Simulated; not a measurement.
A periodic model of amorphous germanium telluride (Ge30Te30):

```yaml
crystal:
  lattice:
    - [11.98985, 0.00000, 0.00000]
    - [0.00000, 11.98985, 0.00000]
    - [0.00000, 0.00000, 11.98985]
  atoms:
    - { symbol: Ge, position: [0.73487, 0.24481, 0.55485] }
    - { symbol: Ge, position: [0.15080, 0.77844, 0.08362] }
    - { symbol: Ge, position: [0.44716, 0.68766, 0.60469] }
    - { symbol: Ge, position: [0.48201, 0.69544, 0.86653] }
    - { symbol: Ge, position: [0.94813, 0.10007, 0.06473] }
    - { symbol: Ge, position: [0.34899, 0.94207, 0.99089] }
    - { symbol: Ge, position: [0.01529, 0.46097, 0.84509] }
    - { symbol: Ge, position: [0.95447, 0.14656, 0.77361] }
    - { symbol: Ge, position: [0.62595, 0.51497, 0.75231] }
    - { symbol: Ge, position: [0.87187, 0.66499, 0.18088] }
    - { symbol: Ge, position: [0.74925, 0.12726, 0.98975] }
    - { symbol: Ge, position: [0.95834, 0.64243, 0.98299] }
    - { symbol: Ge, position: [0.22299, 0.10383, 0.27048] }
    - { symbol: Ge, position: [0.14888, 0.60311, 0.42391] }
    - { symbol: Ge, position: [0.23658, 0.23719, 0.89895] }
    - { symbol: Ge, position: [0.39285, 0.87851, 0.51817] }
    - { symbol: Ge, position: [0.40298, 0.45281, 0.74299] }
    - { symbol: Ge, position: [0.37167, 0.36201, 0.54074] }
    - { symbol: Ge, position: [0.00000, 0.40791, 0.28092] }
    - { symbol: Ge, position: [0.51174, 0.67261, 0.07875] }
    - { symbol: Ge, position: [0.48358, 0.28503, 0.27865] }
    - { symbol: Ge, position: [0.68935, 0.75953, 0.15049] }
    - { symbol: Ge, position: [0.70184, 0.38518, 0.04859] }
    - { symbol: Ge, position: [0.10689, 0.82843, 0.66532] }
    - { symbol: Ge, position: [0.80734, 0.01036, 0.36812] }
    - { symbol: Ge, position: [0.83653, 0.54830, 0.52256] }
    - { symbol: Ge, position: [0.44654, 0.16525, 0.62181] }
    - { symbol: Ge, position: [0.54647, 0.98685, 0.20271] }
    - { symbol: Ge, position: [0.10596, 0.10845, 0.52113] }
    - { symbol: Ge, position: [0.72569, 0.91502, 0.01443] }
    - { symbol: Te, position: [0.24074, 0.47765, 0.91713] }
    - { symbol: Te, position: [0.63673, 0.83200, 0.35063] }
    - { symbol: Te, position: [0.25400, 0.32244, 0.34554] }
    - { symbol: Te, position: [0.96948, 0.94276, 0.21859] }
    - { symbol: Te, position: [0.67770, 0.69282, 0.62209] }
    - { symbol: Te, position: [0.93702, 0.97809, 0.61243] }
    - { symbol: Te, position: [0.89540, 0.83808, 0.88603] }
    - { symbol: Te, position: [0.46321, 0.25065, 0.83117] }
    - { symbol: Te, position: [0.58751, 0.39343, 0.47025] }
    - { symbol: Te, position: [0.40207, 0.58070, 0.41637] }
    - { symbol: Te, position: [0.36798, 0.15149, 0.09218] }
    - { symbol: Te, position: [0.12624, 0.27781, 0.68609] }
    - { symbol: Te, position: [0.48718, 0.45140, 0.10636] }
    - { symbol: Te, position: [0.10350, 0.03263, 0.90939] }
    - { symbol: Te, position: [0.42342, 0.06567, 0.38009] }
    - { symbol: Te, position: [0.78547, 0.35063, 0.74222] }
    - { symbol: Te, position: [0.04608, 0.29742, 0.08487] }
    - { symbol: Te, position: [0.54916, 0.91310, 0.86860] }
    - { symbol: Te, position: [0.92334, 0.23297, 0.43152] }
    - { symbol: Te, position: [0.64424, 0.05067, 0.61278] }
    - { symbol: Te, position: [0.25378, 0.72136, 0.86895] }
    - { symbol: Te, position: [0.35767, 0.79844, 0.18819] }
    - { symbol: Te, position: [0.30853, 0.00138, 0.68906] }
    - { symbol: Te, position: [0.70437, 0.16031, 0.21448] }
    - { symbol: Te, position: [0.00979, 0.60891, 0.66421] }
    - { symbol: Te, position: [0.92461, 0.71824, 0.39403] }
    - { symbol: Te, position: [0.78195, 0.47253, 0.24648] }
    - { symbol: Te, position: [0.18521, 0.83334, 0.44304] }
    - { symbol: Te, position: [0.73772, 0.58461, 0.94150] }
    - { symbol: Te, position: [0.15540, 0.57177, 0.18954] }
```

Level of theory: PBE-D3(BJ), scalar-relativistic without spin-orbit coupling, PAW (unnamed code default set, large-core Te) (plane waves to 420 eV). Neutral PBE cell, which sets geometry, pressure and energy: sampling: a 2×2×2 Γ-centred mesh; Fermi-Dirac width 0.05 eV; no spin polarisation.

It comes from a melt-quench run on a machine-learned potential (CHGNet), relaxed afterwards by DFT. The hot cell started wider than the set density and was brought back towards it in steps. It is the lowest in DFT energy of 4 quenches. It is a model cell: composition and starting density were chosen by hand, and all elements were melted together. The geometry includes D3(BJ) dispersion. Cooling ran many orders faster than in experiment, which tends to leave more defects and strain. One small periodic cell is one sample of the glass; other quenches scatter about these values. The volume was free in the relaxation, at fixed shape.

### Question
Give the pressure, the energy against reference phases and the spacing of the highest filled and lowest empty levels.

### Answer

```json
{
 "Pressure on a 2×2×2 Γ-centred mesh": "0.08 GPa",
 "Largest force and stress component on that mesh (the relaxation ran on one k-point at (1/4, 1/4, 1/4))": "0.18 eV/Å and 0.4 GPa",
 "Energy relative to rhombohedral GeTe (lowest mix at this level among the phases computed, not always the ambient ones)": "0.168 eV/atom",
 "Gap on a 2×2×2 Γ-centred mesh (PBE)": "0.20 eV",
 "Gap at the zone centre (PBE)": "0.34 eV",
 "Distance between the nearest levels spread over more than a fifth of the atoms or a third of the atoms of their main element (six at least) (PBE, zone centre)": "0.34 eV"
}
```

### Question
At PBE and the zone centre, how localised are the states just below and above the Fermi level (participation number: the atoms over which a state spreads)?

### Answer
The highest filled state is spread over 31.8 atoms' worth, largest on Te55, with weights by element (charge in smoothed Voronoi cells) Te 0.66, Ge 0.34. The lowest empty state is spread over 23.9 atoms' worth, largest on Te44, with weights by element (charge in smoothed Voronoi cells) Te 0.63, Ge 0.37.

The gap falls from 0.34 eV at the zone centre to 0.20 eV on the 2×2×2 mesh, so it is a value of this cell and mesh.

Cut-offs for bonds: Ge-Ge 2.85 Å, Ge-Te 3.08 Å, Te-Te 3.31 Å.
